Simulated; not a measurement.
The starting structures come from a database of crystals and need not be the phases stable at ambient conditions.

By PBEsol, the system below comes out a metal.

## Open channels of MnAu (P4/mmm, not sure to be the ambient phase, 2 atoms a cell, 16.8 Å³ an atom, -8 GPa at this level) against energy

Level of theory: PBEsol (plane waves, PAW).

Direction: normal of (100); mesh across the current 30×28; rigid bands, no spin-orbit coupling. The ferromagnetic order is imposed.

```tsv
E − E_F (eV)	G/A, both spins (10¹⁵ S/m²)
-1.4	?
-1.2	0.60
-1.0	0.77
-0.8	0.85
-0.6	0.88
-0.4	0.89
-0.2	0.88
0.0	?
0.2	?
0.4	0.96
0.6	0.91
0.8	0.82
1.0	?
1.2	?
1.4	0.89
```

Some entries are withheld; supply them.


- -1.4, G/A, both spins (10¹⁵ S/m²): 0.64
- 0.0, G/A, both spins (10¹⁵ S/m²): 0.83
- 0.2, G/A, both spins (10¹⁵ S/m²): 0.86
- 1.0, G/A, both spins (10¹⁵ S/m²): 0.97
- 1.2, G/A, both spins (10¹⁵ S/m²): 0.98
